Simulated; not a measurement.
Step 3 of the relaxation of P vacancy in phosphorene, charge 0: positions (Å) and forces (eV/Å). Level of theory: PBE, PAW (plane waves to 420 eV). 2×2×1 shifted k-points, spin-polarised from a moment of 1 μB. The relaxation began from host sites, with small random moves.

```
47
Lattice="13.2096 0.0000 0.0000 0.0000 13.8903 0.0000 0.0000 0.0000 20.0000" Properties=species:S:1:pos:R:3:forces:R:3 pbc="T T T"
P      1.5354     1.8211    10.9399    0.1814    0.0615    0.0879
P      1.6749     2.7172     8.9166   -0.0492   -0.0078   -0.0313
P      0.0113     4.2072     8.8611    0.0003   -0.0616    0.0409
P     -0.0027     5.0036    10.9798    0.0155   -0.0203   -0.0207
P      1.6473     6.4989    11.0349   -0.0286   -0.0252    0.0117
P      1.6436     7.3814     8.9493   -0.0002    0.0067    0.0328
P     -0.0075     8.8700     9.0195    0.0362    0.0495   -0.0224
P     -0.0119     9.6812    11.1301   -0.0625   -0.0174   -0.0217
P      1.6379    11.1616    11.1576    0.1575    0.0020   -0.0409
P      1.5552    12.1196     9.0958    0.0334   -0.0472    0.2200
P     -0.0530    13.6086     9.2195   -0.4081    0.3185   -0.3938
P      3.2773     0.4445    11.0428    0.0231    0.1057   -0.0073
P      4.9608     1.9142    11.0519    0.0274    0.0576   -0.0223
P      4.9674     2.7225     8.9380    0.0094   -0.0099   -0.0090
P      3.3274     4.2239     8.9082   -0.0105   -0.0266    0.0514
P      3.3072     5.0168    11.0272    0.0034    0.0074   -0.0162
P      4.9505     6.5222    11.0548   -0.0066   -0.0215    0.0359
P      4.9420     7.3682     8.9560   -0.0020    0.0318   -0.0120
P      3.2944     8.8682     8.9932    0.0074    0.0418   -0.0020
P      3.3071     9.6805    11.1064   -0.0735   -0.0291    0.0087
P      4.9436    11.1834    11.0721    0.0083   -0.0196   -0.0120
P      4.9286    11.9833     8.9518   -0.0065   -0.0526    0.0297
P      3.2967    13.5078     8.9541   -0.0972   -0.0393    0.0472
P      6.6121     0.4266    11.0310    0.0103   -0.0670    0.0602
P      8.2789     1.8969    11.0362    0.0210    0.0938   -0.0422
P      8.2654     2.7197     8.9318   -0.0652   -0.0245   -0.0218
P      6.6159     4.2137     8.9416    0.0041    0.0154    0.0110
P      6.6082     5.0365    11.0547   -0.0096    0.0008   -0.0485
P      8.2620     6.5214    11.0550    0.0249   -0.0083    0.0204
P      8.2566     7.3700     8.9541   -0.0061    0.0140   -0.0019
P      6.5988     8.8574     8.9575   -0.0098   -0.0220    0.0139
P      6.5908     9.6862    11.0677   -0.0129   -0.0184    0.0214
P      8.2398    11.1759    11.0643    0.0010    0.0070   -0.0328
P      8.2328    11.9519     8.9357   -0.0381   -0.0627    0.0499
P      6.5944    13.4600     8.9386   -0.0034    0.0381   -0.0716
P      9.9481     0.4111    10.9883   -0.1468   -0.0857    0.0746
P     11.7392     1.6730    10.8196    0.2400   -0.0712    0.0664
P     11.5569     2.7232     8.8585    0.0713   -0.1162   -0.1306
P      9.9064     4.2135     8.9173    0.0140    0.0167    0.0794
P      9.9082     5.0164    11.0338   -0.0162    0.0047   -0.0108
P     11.5608     6.5013    11.0316    0.0370   -0.0003    0.0224
P     11.5534     7.3813     8.9452    0.0090    0.0081    0.0233
P      9.9025     8.8683     8.9832   -0.0195    0.0378    0.0038
P      9.8838     9.6810    11.0946    0.0335   -0.0733    0.0349
P     11.5397    11.1672    11.1328   -0.0531    0.0118   -0.0168
P     11.5939    12.0537     9.0414    0.1602    0.0054    0.0225
P      9.8803    13.4480     8.9168   -0.0040   -0.0086   -0.0817
```

The cell's energy here lies 0.50 eV above the relaxed end, reached after 12 steps.
